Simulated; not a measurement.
NaF, response to strain

Base system: NaF in the rock salt structure (space group Fm-3m, No. 225; a = 4.629 Å). Axes: x, y, z lie along the cube axes.

Strains are applied to the cell and any free atomic positions relax.

All numbers come from PBEsol, PAW, 420 eV (no SOC).

```csv
uniaxial strain ε_zz (%),band gap (eV)
0,6.20
0.5,6.17
1,?
1.5,6.12
2,6.09
2.5,6.07
3,6.04
```

Task: Fit E_g = E₀ + Dε (ε in %) to the rows shown and predict the withheld row.

Result: Least squares on the printed values gives E₀ = 6.20 eV, D = -52.5 meV per % of strain (largest residual 0.00 eV); this predicts 6.15 eV, and the run gives 6.15 eV, in agreement.

No phonon test of stability was made.
